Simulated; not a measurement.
Response to strain in Mo

The parent structure is Mo in the bcc (W type) structure (space group Im-3m, No. 229; relaxed with 0.1 eV smearing).

```yaml
crystal:
  lattice:
    - [-1.56498, 1.56498, 1.56498]
    - [1.56498, -1.56498, 1.56498]
    - [1.56498, 1.56498, -1.56498]
  atoms:
    - { symbol: Mo, position: [0.00000, 0.00000, 0.00000] }
```

Cartesian axes are those of the cell as printed.

Strains are applied to the cell and any free atomic positions relax.

All numbers come from PBEsol, PAW, 420 eV (spin-orbit coupling left out).

Candidates:
(a) tensor shear ε_xy = +0.57 %
(b) tensor shear ε_xy = +1.71 %
(c) tensor shear ε_xy = +1.14 %

Notes on the quantities. energy relative to the base: free energy F.

**Question.** Order them by energy relative to the base, lowest first.

**Answer.** (a) tensor shear ε_xy = +0.57 % (+0.7 meV/atom), (c) tensor shear ε_xy = +1.14 % (+2.6 meV/atom), (b) tensor shear ε_xy = +1.71 % (+5.9 meV/atom)

Whether these cells are dynamically stable was not tested. All final runs are without spin polarisation.
